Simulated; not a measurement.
Start from V2O3 in the corundum structure (space group R-3c, No. 167; a = 4.973 Å, c = 14.009 Å (hexagonal axes); ferromagnetic).

Calculations: r2SCAN, without spin-orbit coupling.

One change was made to it. Results:

The lattice parameter a decreases by 0.002 Å (4.973 Å → 4.971 Å); the magnetic state is still ferromagnetic; the largest site moment stays 1.54 μB.

Task: What was done to the base?
(A) pressure 3 GPa
(B) pressure 5 GPa
(C) pressure 0.3 GPa
(D) pressure 1.5 GPa

Result: C, pressure 0.3 GPa. For comparison, the lattice parameter a in the other runs: pressure 3 GPa gives 4.951 Å; pressure 5 GPa gives 4.937 Å; pressure 1.5 GPa gives 4.962 Å.

The magnetic state is the one reached from the starting moments; the real material's order can differ, and small cells can't hold many antiferromagnetic ones. Load acts through the strain it causes; cell and atoms are relaxed under it. Stability against distortions was not tested. Competing high-pressure phases were not computed. No Hubbard U is applied, and correlation can decide whether such a compound is a metal.
